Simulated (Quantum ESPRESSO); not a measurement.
A working Quantum ESPRESSO input for N₂ (Pa-3, 8 atoms in the cell) (DFT, PBE, plane waves, SSSP 1.1.2 precision (PBE) pseudopotentials):

```fortran
&CONTROL
   calculation = 'scf'
   prefix = 'pwscf'
   outdir = './work'
   pseudo_dir = './'
   tprnfor = .true.
   tstress = .true.
/
&SYSTEM
   ibrav = 0
   nat = 8
   ntyp = 1
   ecutwfc = 75
   occupations = 'fixed'
   nbnd = 24
/
&ELECTRONS
   conv_thr = 1.0d-9
   mixing_beta = 0.5
/
ATOMIC_SPECIES
N     14.0070  N.oncvpsp.upf
ATOMIC_POSITIONS {angstrom}
N     0.3191738480    0.3191738480    0.3191738480
N     5.2413461520    5.2413461520    5.2413461520
N     2.4610861520    5.2413461520    3.0994338480
N     3.0994338480    0.3191738480    2.4610861520
N     3.0994338480    2.4610861520    5.2413461520
N     2.4610861520    3.0994338480    0.3191738480
N     5.2413461520    3.0994338480    2.4610861520
N     0.3191738480    2.4610861520    3.0994338480
K_POINTS {automatic}
6 6 6  0 0 0
CELL_PARAMETERS {angstrom}
   5.5605200000     0.0000000000     0.0000000000
   0.0000000000     5.5605200000     0.0000000000
   0.0000000000     0.0000000000     5.5605200000
```

The run converged in 9 iterations: free energy E − TS -2258.2524 eV; top of the valence band (on the code's own zero) -5.34 eV; gap on the k-point mesh 7.27 eV; pressure -0.05 GPa; largest force (vector length) 0.457 eV/Å. Each of these slips is then made, one at a time:

(1)
```diff
    nbnd = 24
-/
 &ELECTRONS
```

(2)
```diff
-   ecutwfc = 75
+   ecutwfc = 75.0
-N     0.3191738480    2.4610861520    3.0994338480
+N     0,3191738480    2,4610861520    3,0994338480
```

Question: What happens in each case?

Answer: 
(1) A namelist without its closing slash. The program stopped before any SCF iteration.
```
Error in routine  read_namelists (1):
bad line in namelist &system: "&ELECTRONS" (error could be in the previous line)
```

(2) Decimal commas. The program stopped before any SCF iteration.
```
Error in routine card_atomic_positions (1):
Error while parsing atomic position card.
```

The starting cell comes from a database of computed structures (which also holds hypothetical and non-ambient phases and stackings), without a prior relaxation at this level.

Left out of this page: 3 runs of the series outside the window shown, repeating another row's setting, or not comparable.
